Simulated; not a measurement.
A set of cells, compared by their density of states at the Fermi level.

Cell A: Be (hcp, P6₃/mmc), 2 atoms in the cell, k-point mesh 30×30×16 on the run's own vectors.
```xyz
2
Lattice="2.2639 0.0000 0.0000 -1.1320 1.9606 0.0000 0.0000 0.0000 3.5626" Properties=species:S:1:pos:R:3 pbc="T T T"
Be     0.0000     1.3071     2.6720
Be     1.1320     0.6535     0.8907
```

Cell B: Zn (hcp, P6₃/mmc), 2 atoms in the cell, k-point mesh 30×30×12 on the run's own vectors.
Zn has the hexagonal space group P6₃/mmc (No. 194), the hcp (Mg type) structure, Pearson symbol hP2. Cell: a = 2.6465 Å, b = 2.6465 Å, c = 5.0263 Å, α = 90.00°, β = 90.00°, γ = 120.00°. Zn on 2d is coordinated by 6 Zn at 2.647 Å and 6 Zn at 2.941 Å (anticuboctahedral). (Neighbours: up to the widest gap in distance over summed covalent radii, below 1.35, at either atom.)

Cell C: Al (fcc, Fm-3m), 1 atom in the cell, k-point mesh 26×26×26 on the run's own vectors.
Al is taken in the cubic space group Fm-3m (No. 225), the fcc (Cu type) structure, Pearson symbol cF4. Conventional cell: a = 4.0409 Å, b = 4.0409 Å, c = 4.0409 Å, α = 90.00°, β = 90.00°, γ = 90.00°. Al on 4a sees 12 Al at 2.857 Å (cuboctahedral). (Neighbours: up to the widest gap in distance over summed covalent radii, below 1.35, at either atom.)
(The calculation used a cell of 1 atom; values per cell refer to that cell.)

Computed with an electronic-structure code (plane waves, PAW), its PAW set soft_1, cutoff 500 eV. The structures are at rest with PBE; other levels are single points on them. Neutral cells; Fermi-Dirac smearing of at most 0.10 eV in the solids, energies taken to zero width. The lattices are those relaxed with PBE, so at other levels the solids can be strained. A dispersion term ran beside these levels; it doesn't touch the electrons. Both spins, broadened by a Gaussian of 0.2 eV on the run's mesh.

Task: Give the density of states at the Fermi level (states/eV per atom) at the level r2SCAN, cell by cell.

Result: 
| cell | r2SCAN |
|---|---|
| A | 0.05 |
| B | 0.19 |
| C | 0.35 |

With r2SCAN the value is lowest for A and highest for C.

The program is a quantum-chemistry and plane-wave code.
